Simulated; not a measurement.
A free zigzag chain of W atoms, off equilibrium:

```xyz
2
Lattice="12.5000 0.0000 0.0000 0.0000 11.0000 0.0000 0.0000 0.0000 3.8250" Properties=species:S:1:pos:R:3 pbc="T T T"
W      5.6312     5.5000     0.0000
W      6.8687     5.5000     1.9125
```
Starting moments (μB, in the order of the record's atoms W W): 1.5 1.5.

Level of theory: PBE (plane waves to 420 eV, PAW). Mesh 1×1×80. Collinear spin, started with parallel moments. It repeats along c; a and b span vacuum. A hypothetical model. Values not marked SOC lack spin–orbit coupling. Fermi–Dirac width 0.02 eV.

What forces act on the atoms (eV/Å, in the order given)?


```csv
atom,Fx,Fy,Fz
W1,-4.695,0.000,0.000
W2,4.695,0.000,0.000
```
